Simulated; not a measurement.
```xyz
20
Lattice="4.2992 0.0000 0.0000 0.0000 6.0800 0.0000 0.0000 0.0000 22.1983" Properties=species:S:1:pos:R:3 pbc="T T T"
Ga     0.0000     0.1022     0.2662
Sb     2.1496     1.5900    -0.0748
Ga     2.1496     2.9028     2.2501
Sb     0.0000     4.4656     2.3044
Ga     0.0000    -0.0967     4.5159
Sb     2.1496     1.4551     4.5045
Ga     2.1496     2.9364     6.7356
Sb     0.0000     4.4873     6.7356
Ga     0.0000    -0.0967     8.9553
Sb     2.1496     1.4551     8.9667
Ga     2.1496     2.9028    11.2211
Sb     0.0000     4.4656    11.1669
Ga     0.0000     0.1022    13.2050
Sb     2.1496     1.5900    13.5460
Cu     2.1496     3.0897    15.5697
I      0.0000     4.6639    15.7077
Cu     0.0000     0.1587    17.8348
I      2.1496     1.6727    17.8348
Cu     2.1496     3.0897    20.0999
I      0.0000     4.6639    19.9618
```

Method: PBE (plane waves to 420 eV, PAW). Spin–orbit coupling is left out; with elements this heavy it can move edges by tenths of an eV. Its k-point mesh 7×5×2, Fermi–Dirac width 0.01 eV.

Q: This cell holds two materials in layers. Name them, and give its gap.

A: A (110) superlattice of 7 layers of GaSb and 3 of CuI (both in the zinc blende type), in-plane lattice that of CuI; the cell holds Ga7Sb7Cu3I3.
| Quantity | Value |
|---|---|
| strain of bulk GaSb held on this lattice, in plane and along the normal | -2.17 %, then +1.34 % |
| PBE gap of the superlattice over the mesh and listed points off it | 0.16 eV |
